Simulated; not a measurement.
Results of HSE06 (plane waves, PAW) for TeO2 (P2₁2₁2₁, No. 19).

Settings: plane-wave cutoff 500 eV, 6×4×4 k mesh (along the axes of the cell as run), gaussian smearing 0.02 eV, scalar-relativistic PAW data made under PBE.

Cell (relaxed with r²SCAN):

```xyz
12
Lattice="4.4342 0.0000 0.0000 0.0000 4.8827 0.0000 0.0000 0.0000 8.7835" Properties=species:S:1:pos:R:3 pbc="T T T"
Te     0.5257     4.7258     0.9003
Te     2.7428     2.5982     7.8832
Te     3.9085     2.2845     3.4915
Te     1.6914     0.1568     5.2920
O      0.7584     3.6797     2.4193
O      2.9755     3.6442     6.3642
O      3.6758     1.2384     1.9724
O      1.4587     1.2029     6.8111
O      3.2170     4.1852     0.3484
O      0.9999     3.1388     8.4351
O      1.2172     1.7438     4.0434
O      3.4343     0.6975     4.7401
```

Q: Give the computed band gap.

A: 
* **band gap**: 4.31 eV (on the SCF k mesh)

Note: cell and atoms aren't relaxed at this level (largest force component 0.41 eV/Å, pressure -1.5 GPa).

Spin–orbit coupling is not included.

Computed values are for the static lattice.
